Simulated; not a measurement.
Start from PbI₂ in the CdI2 type structure (space group P-3m1, No. 164; a = 4.560 Å, c = 7.054 Å).

Now apply this change: a hydrostatic pressure of 4.5 GPa.

Levels (PAW): r2SCAN+rVV10 (500 eV, scalar-relativistic without spin-orbit coupling); HSE06 (420 eV, spin-orbit coupling left out).

The geometry is relaxed with r2SCAN+rVV10.

```
Property                Result
---------------------  -------
r2SCAN+rVV10 band gap  2.28 eV
```

With HSE06 at the same geometry, the band gap rises by 0.264 eV, from 2.28 eV to 2.55 eV.

Single points use the geometry relaxed with r2SCAN+rVV10. Their cutoffs differ, which shifts pressures a little. The hybrid gap comes from the SCF mesh plus the semilocal run's edge points and a few special points and is an upper bound. Spin-orbit coupling, missing from the scalar runs, can matter with I and Pb. Load acts through the strain it causes; cell and atoms are relaxed under it. Stability against distortions was not tested.
